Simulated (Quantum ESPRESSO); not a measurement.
## Quantum ESPRESSO run on TeS4O14 (P1, 38 atoms in the cell): self-consistent single point

Method: PBEsol, GBRV 1.5 ultrasoft (PBESOL) pseudopotentials (plane waves; Quantum ESPRESSO 7.5).

Input as run:

```fortran
&control
    calculation = 'scf'
    prefix = 'run'
    outdir = './out'
    pseudo_dir = './'
    tprnfor = .true.
    tstress = .true.
/
&system
    ibrav = 0
    nat = 38
    ntyp = 3
    ecutwfc = 40
    ecutrho = 200
    occupations = 'fixed'
    nbnd = 118
/
&electrons
    conv_thr = 1.0d-8
    mixing_beta = 0.4
/
ATOMIC_SPECIES
Te   127.6000  te_pbesol_v1.uspp.F.UPF
S     32.0600  s_pbesol_v1.4.uspp.F.UPF
O     15.9990  o_pbesol_v1.2.uspp.F.UPF
ATOMIC_POSITIONS alat
Te    0.4892987570    1.1041333800    1.2896254706
Te    1.0248280467    0.1138262547    0.4298178913
S     0.9183727541    1.1062791859    1.4707334369
S     1.1303139313    0.5300581972    0.6061842718
S     0.6396828266    0.9127184204    1.7160074301
S     0.6324541377    0.9077910271    0.8693766494
S     0.8864952889    0.3036405460    0.8632435111
S     0.8691299438    0.2999952801    0.0067516060
S     0.5248590630    0.6443357208    1.1745389342
S     0.5919818403    0.1091877967    0.2585710493
O     1.1070559597    1.0567454831    1.4021006988
O     1.1199026302    0.7265109845    0.5410046451
O     0.7769104872    1.0776953365    1.2905875315
O     0.8563324591    0.9269460842    1.6036181002
O     0.8456904250    0.9030387528    0.1695460558
O     1.1386096608    0.4482440356    1.5407749071
O     0.8325608001    0.8777953785    0.9075498519
O     1.0571599928    0.4011715697    0.4301099455
O     0.5411885100    1.0678100434    0.9941525135
O     0.9504624759    0.5111227737    0.7521082963
O     0.5148275469    1.0447500696    1.5888779527
O     0.5611563006    0.9223060462    0.6753667590
O     0.9111715354    0.5004483187    0.0207702079
O     0.9850430925    0.3015103797    1.0457430298
O     0.7211925134    0.6220312959    1.2323313074
O     0.5972592236    0.7122215628    1.6992400828
O     0.9964234023    0.1695600295    0.1364236730
O     0.4279857568    0.8211531568    1.2832174577
O     0.5100288927    0.7136593761    0.9519420911
O     0.9761447113    0.1505077520    0.7296544818
O     0.3715278754    0.7596223244    0.1848703117
O     0.6808768696    0.3133808424    0.8565434440
O     0.6601020627    0.3094015329    1.5640018063
O     0.7362428665    0.1400147383    0.4359166703
O     0.6543486018    0.2853958135    0.1209448002
O     0.3881411532    0.4885805486    1.1867364922
O     0.3010931904    0.4490559332    0.6879422695
O     0.4044397684    0.1646409832    0.3266024994
K_POINTS automatic
2 2 2  1 1 1
CELL_PARAMETERS angstrom
   6.9123630000     0.0000000000     0.0000000000
   1.4987880000     6.7480530000     0.0000000000
   2.0214380000     1.6654450000    11.8752040000
```

Log, with long lists cut:

```
     G-vector sticks info
     --------------------
     sticks:   dense  smooth     PW     G-vecs:    dense   smooth      PW
     Sum        2653    2125    561               178565   127765   17557

     bravais-lattice index     =            0
     lattice parameter (alat)  =      13.0625  a.u.
     unit-cell volume          =    3738.0293 (a.u.)^3
     number of atoms/cell      =           38
     number of atomic types    =            3
     number of electrons       =       228.00
     number of Kohn-Sham states=          118
     kinetic-energy cutoff     =      40.0000  Ry
     charge density cutoff     =     200.0000  Ry
     scf convergence threshold =      1.0E-08
     mixing beta               =       0.4000
     number of iterations used =            8  plain     mixing
     Exchange-correlation= SLA  PW   PSX  PSC
                           (   1   4  10   8   0   0   0)

     crystal axes: (cart. coord. in units of alat)
               a(1) = (   1.000000   0.000000   0.000000 )
               a(2) = (   0.216827   0.976230   0.000000 )
               a(3) = (   0.292438   0.240937   1.717966 )

     reciprocal axes: (cart. coord. in units 2 pi/alat)
               b(1) = (  1.000000 -0.222107 -0.139074 )
               b(2) = (  0.000000  1.024349 -0.143660 )
               b(3) = (  0.000000  0.000000  0.582084 )

     ./te_pbesol_v1.uspp.F.UPF
     Pseudo is Ultrasoft + core correction, Zval =  6.0
     Using radial grid of  891 points,  5 beta functions with:
     Q(r) pseudized with  6 coefficients,  rinner =    1.800   1.800   1.800
                                                       1.800   1.800

     ./s_pbesol_v1.4.uspp.F.UPF
     Pseudo is Ultrasoft + core correction, Zval =  6.0
     Using radial grid of  907 points,  6 beta functions with:
     Q(r) pseudized with  8 coefficients,  rinner =    1.300   1.300   1.300
   [... lines left out ...]
         5        S      tau(   5) = (   0.6396828   0.9127184   1.7160074  )
         6        S      tau(   6) = (   0.6324541   0.9077910   0.8693766  )
   [... 27 lines left out ...]
        34        O      tau(  34) = (   0.7362429   0.1400147   0.4359167  )
        35        O      tau(  35) = (   0.6543486   0.2853958   0.1209448  )
        36        O      tau(  36) = (   0.3881412   0.4885805   1.1867365  )
        37        O      tau(  37) = (   0.3010932   0.4490559   0.6879423  )
        38        O      tau(  38) = (   0.4044398   0.1646410   0.3266025  )

     number of k points=     4
                       cart. coord. in units 2pi/alat
        k(    1) = (   0.2500000   0.2005606   0.0748373), wk =   0.5000000
        k(    2) = (   0.2500000   0.2005606  -0.2162045), wk =   0.5000000
        k(    3) = (   0.2500000  -0.3116140   0.1466676), wk =   0.5000000
        k(    4) = (   0.2500000  -0.3116140  -0.1443743), wk =   0.5000000

     Dense  grid:   178565 G-vectors     FFT dimensions: (  60,  60, 108)

     Smooth grid:   127765 G-vectors     FFT dimensions: (  54,  54,  96)

     Initial potential from superposition of free atoms

     starting charge     227.9993, renormalised to     228.0000
     Self-consistent Calculation

     iteration #  1     ecut=    40.00 Ry     beta= 0.40
     Davidson diagonalization with overlap
     ethr =  1.00E-02,  avg # of iterations =  2.0

     total energy              =   -1143.32261697 Ry
     estimated scf accuracy    <      10.80319062 Ry

     iteration #  2     ecut=    40.00 Ry     beta= 0.40
     Davidson diagonalization with overlap
     ethr =  4.74E-03,  avg # of iterations =  2.0

     total energy              =   -1146.42533802 Ry
     estimated scf accuracy    <       0.52120008 Ry

     iteration #  3     ecut=    40.00 Ry     beta= 0.40
     Davidson diagonalization with overlap
     ethr =  2.29E-04,  avg # of iterations =  4.2

     total energy              =   -1146.42078456 Ry
     estimated scf accuracy    <       0.20564492 Ry

   [... 9 blocks of this kind left out ...]

     iteration # 13     ecut=    40.00 Ry     beta= 0.40
     Davidson diagonalization with overlap
     ethr =  4.43E-11,  avg # of iterations =  3.0

     total energy              =   -1146.46540844 Ry
     estimated scf accuracy    <       0.00000002 Ry

     iteration # 14     ecut=    40.00 Ry     beta= 0.40
     Davidson diagonalization with overlap
     ethr =  8.84E-12,  avg # of iterations =  3.5
     End of self-consistent calculation

          k = 0.2500 0.2006 0.0748 ( 15955 PWs)   bands (ev):

   -21.8008 -21.7303 -21.7032 -21.6298 -20.8014 -20.7404 -20.7343 -20.6562
   -18.2587 -18.1501 -17.6776 -17.6587 -17.6190 -17.5883 -17.5753 -17.5264
   -17.5039 -17.4543 -17.4276 -17.3689 -17.3583 -17.2946 -17.2374 -17.2135
   -17.1737 -17.1438 -17.1055 -17.0478 -11.0037 -10.9414  -9.4864  -9.3593
    -9.3112  -9.1653  -7.4437  -7.3527  -7.0167  -6.9742  -6.4296  -6.2209
    -5.6302  -5.5465  -4.8273  -4.7861  -4.7237  -4.6062  -4.5635  -4.4543
    -4.3314  -4.2779  -4.0831  -4.0206  -3.8803  -3.7310  -3.6251  -3.4900
    -3.4126  -3.3698  -3.2715  -3.1667  -2.9562  -2.8482  -2.4695  -2.3910
    -2.1625  -1.9827  -1.8768  -1.7801  -1.7223  -1.6272  -1.5525  -1.4909
    -1.4537  -1.3975  -1.2725  -1.2275  -1.1448  -1.0485  -0.8930  -0.8166
    -0.7843  -0.7382  -0.6836  -0.6272  -0.5857  -0.5470  -0.4658  -0.4208
    -0.3577  -0.3328  -0.2722  -0.2217  -0.0960  -0.0164   0.0066   0.0877
     0.1305   0.2387   0.3286   0.3830   0.4725   0.5215   0.6804   0.7475
     0.8037   0.8475   0.9205   0.9881   1.0357   1.1406   1.1735   1.2349
     1.3510   1.4193   4.8697   4.9542   5.5288   5.6382

          k = 0.2500 0.2006-0.2162 ( 15987 PWs)   bands (ev):

   -21.7995 -21.7296 -21.7074 -21.6276 -20.7983 -20.7484 -20.7300 -20.6555
   -18.2589 -18.1499 -17.6783 -17.6578 -17.6151 -17.5907 -17.5747 -17.5315
   -17.5002 -17.4558 -17.4245 -17.3811 -17.3496 -17.2934 -17.2424 -17.2059
   -17.1792 -17.1404 -17.1060 -17.0482 -11.0176 -10.9275  -9.4754  -9.3816
    -9.3073  -9.1542  -7.4938  -7.3075  -7.0136  -6.9748  -6.4286  -6.2234
    -5.6778  -5.4941  -4.8316  -4.7766  -4.6986  -4.5944  -4.5761  -4.5018
    -4.3352  -4.2831  -4.0894  -3.9798  -3.9161  -3.7204  -3.5859  -3.5114
    -3.4282  -3.3398  -3.2384  -3.1998  -2.9496  -2.8593  -2.4700  -2.3851
    -2.2178  -2.0076  -1.8794  -1.8050  -1.7321  -1.6074  -1.5338  -1.4443
    -1.3707  -1.3521  -1.2897  -1.2361  -1.1321  -1.0812  -0.9291  -0.8944
    -0.7666  -0.7260  -0.6880  -0.6389  -0.5817  -0.5476  -0.4755  -0.4388
   [... lines left out ...]
     highest occupied, lowest unoccupied level (ev):     1.4273    4.8442
!    total energy              =   -1146.46540844 Ry
   [... lines left out ...]

     convergence has been achieved in  14 iterations

     Forces acting on atoms (cartesian axes, Ry/au):

     atom    1 type  1   force =    -0.01140434    0.01772086    0.00293559
     atom    2 type  1   force =     0.01622414   -0.02093887    0.00337262
     atom    3 type  2   force =    -0.01925949    0.00203629    0.00770160
     atom    4 type  2   force =    -0.00288749   -0.01645109    0.00693055
     atom    5 type  2   force =     0.00463816    0.00718341   -0.01067798
     atom    6 type  2   force =    -0.00175382   -0.00582406    0.01461458
   [... 27 lines left out ...]
     atom   34 type  3   force =    -0.03381891    0.00082002    0.00217935
     atom   35 type  3   force =    -0.00193871    0.00017107    0.00043297
     atom   36 type  3   force =    -0.00393382    0.00063858    0.00173263
     atom   37 type  3   force =    -0.00169798    0.00254516   -0.00162755
     atom   38 type  3   force =    -0.00133293    0.00149156    0.00417892

     Total force =     0.098372     Total SCF correction =     0.000319

          total   stress  (Ry/bohr**3)                   (kbar)     P=        2.78
   0.00002836  -0.00000331   0.00000150            4.17       -0.49        0.22
  -0.00000331   0.00002246   0.00000669           -0.49        3.30        0.98
   0.00000150   0.00000669   0.00000591            0.22        0.98        0.87

   JOB DONE.
```

The run converged in 14 iterations.

The starting cell comes from a database of computed structures (which also holds hypothetical and non-ambient phases and stackings), without a prior relaxation at this level. Its lattice was rescaled by a random factor within 2.5 % of one. Spin-orbit coupling is off. Another mesh or the band path of this cell gives a smaller gap, so this value is not converged in the mesh.

Cost on one core of a shared machine: roughly 10 min.
